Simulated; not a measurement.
LaScO3 (Pnma, No. 62)

Computed with r²SCAN+rVV10 (plane waves, PAW).

Numerical settings: plane-wave cutoff 560 eV, 6×4×6 k mesh (along the axes of the cell as run), Fermi–Dirac smearing 0.01 eV, scalar-relativistic PAW data made under PBE.

Cell: relaxed at this level.

```yaml
band_gap: 4.51 eV (on the SCF k mesh)
```

Note: the relaxation could not lower the start's symmetry, so the cell can be a saddle point above a distorted one.

Spin–orbit coupling is not included.

Computed values are for the static lattice.

Computing time: roughly 20 core-minutes.
